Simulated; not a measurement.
Consider ZnF2 in the rutile structure (space group P4_2/mnm, No. 136).

```
ZnF2
1.0
    4.80114     0.00000     0.00000
    0.00000     4.80114     0.00000
    0.00000     0.00000     3.17490
Zn F
2 4
Direct
  0.00000   0.00000   0.00000
  0.50000   0.50000   0.50000
  0.30440   0.30440   0.00000
  0.80440   0.19560   0.50000
  0.19560   0.80440   0.50000
  0.69560   0.69560   0.00000
```

Cartesian axes are those of the cell as printed.

The values are results of DFT with PBE, PAW potentials and a 420 eV plane-wave cutoff, no SOC, not measurements.

Strains are applied to the cell and any free atomic positions relax.

One change was made to it. Results:

The pressure (mean of the normal stresses, compression positive) goes from zero to 1.13 GPa; the electron mass goes from 0.41 mₑ along c, 0.45 mₑ across (at Γ) to 0.41 mₑ along z, 0.45 mₑ across (at Γ); the energy grows by 0.6 meV/atom.

Q: Which change produced these results?
(A) uniaxial strain ε_xx = −0.60 %
(B) uniaxial strain ε_xx = −1.20 %
(C) uniaxial strain ε_xx = −2.40 %

A: B, uniaxial strain ε_xx = −1.20 %. For comparison, the pressure in the other runs: uniaxial strain ε_xx = −2.40 % gives 2.31 GPa; uniaxial strain ε_xx = −0.60 % gives 0.55 GPa.

The levels and masses belong to the bands next to the band gap. Masses are band curvatures over ±0.01 Å⁻¹ around the edge. Stability against distortions was not tested.
